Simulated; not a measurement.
Li vacancy + 1 H in rock-salt LiF (start: the Li site; 1 H on the vacancy's neighbours; 64-site cell, 2×2×2 shifted sampling). Computed with PBE, PAW (plane waves to 420 eV). Total energies of the localised charge states, counted from that of charge 0, and their image corrections (point charge with alignment); the host's valence-band maximum lies at 0.763 eV on the cells' energy zero and its gap is 8.83 eV.

| charge | moment (μB) | E − E(first) (eV) | correction (eV) |
|---|---|---|---|
| 0 | not spin-polarised | 0.000 | 0.000 |
| −1 | 1.0 | 6.725 | 0.270 |

Question: Derive the transition levels above the valence-band maximum and say which of them are thermodynamic.

Answer: A level is the Fermi energy at which two charges have equal formation energy: ε(q/q′) = [E(q′) + corr(q′) − E(q) − corr(q)] / (q − q′) − E_VBM.
ε(0/−1) = [(6.725 + 0.270) − (0.000 + 0.000)] / 1 − 0.763 = 6.23 eV
Thermodynamic levels at least 0.1 eV inside the gap: (0/−1) at 6.23 eV. They hold to tenths of an eV in this cell. Only the charges listed were compared. At charge +1 the carrier sat in host band states, shallow at most. The geometries come from one start. Flagged in the runs: a strain field that reaches the edge of the cell.
